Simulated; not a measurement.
Input:

```xyz
7
Lattice="2.8139 1.6246 4.4256 -2.8139 1.6246 4.4256 0.0000 -3.2492 4.4256" Properties=species:S:1:pos:R:3 pbc="T T T"
Sn     0.0000     0.0000     0.0000
Sn     0.0000     0.0000     6.6385
Rh     0.0000    -1.6246     2.2128
Rh     1.4070     0.8123     2.2128
Rh    -1.4070     0.8123     2.2128
S      0.0000     0.0000     3.8315
S      0.0000     0.0000     9.4454
```

Level of theory: PBEsol, DFPT electron-phonon coupling, linearised Boltzmann equation (plane waves, PAW, scalar-relativistic). Cell: relaxed with this functional, without spin-orbit coupling.

**Question.** Predict λ, the logarithmic mean phonon energy and the superconducting Tc for μ* = 0.13 referred to 23 meV.

**Answer.** λ = 0.87, ħω_log = 15.2 meV, Tc 8.0 K from the anisotropic Eliashberg equations. μ* is a chosen number, and Tc is 10.4 K at 0.08 and 6.5 K at 0.16.

A metal at this level (no band gap). The phonons are harmonic. Spin-orbit coupling is left out. Spin fluctuations, which work against superconductivity with these elements, are left out. Halving the electron mesh (20x20x20) moves λ by 1.5 % and Tc by 4 %. Smearing 0.20 eV; phonons on a 3x3x3 q mesh, which this run doesn't test.

Computed structure with no diffraction record at hand here (it may be known, metastable or hypothetical): Rh3Sn2S2 (R-3m).
